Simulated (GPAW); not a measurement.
Several settings converged on the (110) slab of GaP (cut from a parent of space group no. 216; 8 atoms in the cell)

```
GaP
1.0
    5.46635     0.00000     0.00000
    0.00000     3.86529     0.00000
    0.00000     0.00000    19.79789
Ga P
4 4
Cartesian
  0.00000   0.96632   8.93269
  2.73318   2.89897   7.00000
  0.00000   0.96632  12.79789
  2.73318   2.89897  10.86530
  1.36659   0.96632   7.00000
  4.09976   2.89897   8.93269
  1.36659   0.96632  10.86530
  4.09976   2.89897  12.79789
```

Base method: PBE, GPAW PAW datasets PBE (gpaw-data 1.0.1) (plane waves; GPAW).

Base settings: mode = pw; ecut = 550 eV; xc = PBE; kpts = 2 3 1; mesh shift (steps) = 0 0 0; occupations.name = fermi-dirac; occupations.width = 0.02 eV; nbands = -16; convergence.density = 1e-05 e/electron; symmetry.symmorphic = false.

The count of work is k-points × plane waves × bands × iterations; it is no time. Core times come from one kind of shared machine, to one figure; runs under 30 s give none.

**The vacuum**

In this ladder: nbands = -8; convergence.bands = -6.

The mesh stays at the base's, so the ladder's end is converged at best in this setting alone.

Only quantities that move along the ladder and can be compared are tabulated; the gap is left out on so coarse a mesh.

| vacuum between outermost atoms (Å) | free energy less the last step's (meV/atom) | largest difference of a force vector from the last step's (eV/Å) | count of work / last | core time / last (rough) |
|---|---|---|---|---|
| 3.0 | -62.68 | 1.383 | 0.29 | 0.4 |
| 5.0 | 3.84 | 0.073 | 0.31 | 0.5 |
| 7.0 | 0.36 | 0.007 | 0.39 | 0.6 |
| 10.0 | 0.06 | 0.001 | 0.47 | 0.4 |
| 14.0 | 0.04 | 0.000 | 0.55 | 0.7 |
| 30.0 | 0.00 | 0.000 | 1.0 | 1 |

Smallest vacuum between outermost atoms (Å) that holds the free energy within 1 meV/atom of the last step, with all finer ones: 7.0, at 0.39 of the last step's count of work; the step before is off by 3.8 meV/atom.

Smallest vacuum between outermost atoms (Å) that holds the forces within 0.01 eV/Å of the last step, with all finer ones: 7.0, at 0.39 of the last step's count of work; the step before is off by 0.073 eV/Å.

**The k-point mesh**

Moved along: nbands, convergence.bands.

Only quantities that move along the ladder and can be compared are tabulated.

| kpts | free energy less the last step's (meV/atom) | largest difference of a force vector from the last step's (eV/Å) | count of work / last | core time / last (rough) |
|---|---|---|---|---|
| 1 2 1 | 183.93 | 0.589 | 0.055 | 0.05 |
| 2 3 1 | 45.76 | 0.034 | 0.16 | 0.1 |
| 3 4 1 | 13.58 | 0.023 | 0.16 | 0.1 |
| 4 5 1 | 4.48 | 0.013 | 0.24 | 0.2 |
| 5 7 1 | 0.58 | 0.004 | 0.34 | 0.2 |
| 6 9 1 | 0.10 | 0.001 | 0.50 | 0.4 |
| 8 12 1 | 0.00 | 0.000 | 1.0 | 1 |

Coarsest kpts that holds the forces within 0.01 eV/Å of the last step, with all finer ones: 5 7 1, at 0.34 of the last step's count of work and about 0.2 of the last step's time; the step before is off by 0.013 eV/Å.

Coarsest kpts that holds the free energy within 5 meV/atom of the last step, with all finer ones: 4 5 1, at 0.24 of the last step's count of work and about 0.2 of the last step's time; the step before is off by 14 meV/atom.

**The plane-wave cutoff**

Moved along: nbands, convergence.bands.

The mesh stays at the base's, so the ladder's end is converged at best in this setting alone.

Only quantities that move along the ladder and can be compared are tabulated; the gap is left out on so coarse a mesh.

| ecut | free energy less the last step's (meV/atom) | count of work / last | core time / last (rough) |
|---|---|---|---|
| 275 eV | 5.69 | 0.13 | – |
| 330 eV | 2.95 | 0.15 | 0.3 |
| 385 eV | 1.86 | 0.19 | 0.3 |
| 550 eV | 1.27 | 0.54 | 0.7 |
| 660 eV | 0.70 | 0.43 | 0.8 |
| 1100 eV | 0.00 | 1.0 | 1 |

State of the free energy at the end of the ladder: still drifting one way, by 1.3 meV/atom over the last two steps, so the last step is no safe reference.

On the base run: the starting cell has typed, rounded lattice constants, without a prior relaxation at this level. The slab is cut from that crystal, and its faces are unrelaxed. Its lattice was rescaled by up to half a per cent. Spin polarisation is off, though cut faces can carry moments. In the base run, forces exceed 1 eV/Å.
